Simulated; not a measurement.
Lattice thermal conductivity of CdTe (zinc blende, F-43m) at 300 K from the linearised phonon Boltzmann equation (three-phonon plus isotope scattering) (plane waves, PAW). Reference run: PBEsol, third-order constants from a 54-atom supercell out to 5.9 Å, harmonic mesh 6×6×6, k mesh 6×6×6, scattering mesh 13×13×13. Dynamical quadrupoles are not included in the interpolation of the phonons between the solved wave vectors. Spin-orbit coupling is not included. Unless called populations, κ holds the coherence term between modes besides the Boltzmann populations.

```csv
run,highest ν (THz),κ (W/m/K)
"PBEsol, reference",4.85,8.9
LDA,5.01,[?]
PBE,4.60,6.4
```

### Question
Some entries are withheld; supply them.

### Answer

- LDA, κ (W/m/K): 10

The PAW data sets were generated under PBE and serve the other functionals too.

The program is an electronic-structure code.
